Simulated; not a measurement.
## VO2: pressure series

The reference is VO2 in the rutile structure (space group P4_2/mnm, No. 136; a = 4.537 Å, c = 2.803 Å; ferromagnetic).

Cell and atoms are relaxed at each pressure.

Level of theory: PBEsol, PAW, cutoff 420 eV, no SOC, earlier PAW set.

| P (GPa) | V (Å³/atom) |
|---|---|
| -2.00 | 9.697 |
| -1.00 | 9.657 |
| 0.90 | 9.583 |
| 2.10 | 9.538 |
| 4.50 | 9.452 |
| 9.00 | 9.301 |
| 15.00 | 9.117 |
| 22.50 | 8.911 |
| 30.00 | 8.727 |

A third-order Birch–Murnaghan fit to these points gives V₀ = 9.62 Å³/atom, B₀ = 249 GPa and B₀′ = 4.4. At pressure 30 GPa the volume is 90.7 % of V₀.

The magnetic state is the one reached from the starting moments; the real material's order can differ, and small cells can't hold many antiferromagnetic ones. Load acts through the strain it causes; cell and atoms are relaxed under it. No phonon test of stability was made. Competing high-pressure phases were not computed. No Hubbard U is applied, and correlation can decide whether such a compound is a metal. The base started in Pnnm and relaxed to P4_2/mnm at this level.
